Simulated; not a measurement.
PBE against r2SCAN: VO2, biaxial strain +3.92 %, plane normal [001], relaxed out of plane

Take VO₂ in the rutile structure (space group P4_2/mnm, No. 136; a = 4.5836 Å, c = 2.8386 Å; ferromagnetic) as the base. Axes: x, y, z lie along a, b, c of the conventional cell.

(Cell as relaxed with PBE.)

Levels (PAW): PBE (420 eV, spin-orbit coupling left out); r2SCAN (500 eV, no SOC).

Each level relaxes its own structure.

| base | PBE | r2SCAN |
|---|---|---|
| volume per atom | 9.94 Å³ | 9.72 Å³ |
| lattice parameter a | 4.584 Å | 4.540 Å |
| band gap | zero | zero |
| largest site moment | 0.83 μB | 0.89 μB |

It is then changed as follows: biaxial strain +3.92 %, plane normal [001], relaxed out of plane (Cartesian); in-plane vectors clamped, the third vector and the atoms free.

| quantity | PBE | r2SCAN |
|---|---|---|
| largest site moment | 0.83 μB | 0.91 μB |
| volume per atom | 10.52 Å³ | 10.31 Å³ |
| pressure (mean of the normal stresses, compression positive) | -8.7 GPa | -9.8 GPa |
| magnetic state | ferromagnetic | ferromagnetic |

PBE's largest site moment lies 0.08 μB below r2SCAN's; PBE's volume per atom lies 0.21 Å³ above r2SCAN's (2.0 %); PBE's pressure lies 1.1 GPa above r2SCAN's; the two agree on the magnetic state. Neither level is exact; r2SCAN is the comparison here, not a measurement.

Other magnetic orders, which the real material may have, were not ruled out. No phonon test of stability was made. No Hubbard U is applied, and correlation can decide whether such a compound is a metal.
